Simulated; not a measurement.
Take Ge in the diamond structure (space group Fd-3m, No. 227; a = 5.675 Å) as the base. Axes: x, y, z lie along the cube axes.

Calculations: DFT with r2SCAN, PAW potentials and a 500 eV plane-wave cutoff, no spin-orbit coupling.

Strains are applied to the cell and any free atomic positions relax; under biaxial strain the out-of-plane vector relaxes too.

One change was made to it. Results:

The volume per atom goes up by 0.61 Å³, from 22.84 Å³ to 23.45 Å³; the energy increases by 6.1 meV/atom; the band gap goes from 0.36 eV to zero.

Task: What was done to the base?
(A) biaxial strain +1.59 %, plane normal [111], relaxed out of plane
(B) biaxial strain +1.04 %, plane normal [001], relaxed out of plane
(C) biaxial strain −2.08 %, plane normal [111], relaxed out of plane

Result: A, biaxial strain +1.59 %, plane normal [111], relaxed out of plane. For comparison, the band gap in the other runs: biaxial strain +1.04 %, plane normal [001], relaxed out of plane gives 0.13 eV; biaxial strain −2.08 %, plane normal [111], relaxed out of plane gives 0.35 eV.

Whether these cells are dynamically stable was not tested. Gaps under 0.05 eV, about the width of the smearing, are given as zero. The zero or small gap of Ge under biaxial strain +1.59 %, plane normal [111], relaxed out of plane and Ge under biaxial strain +1.04 %, plane normal [001], relaxed out of plane can change with the level of theory.
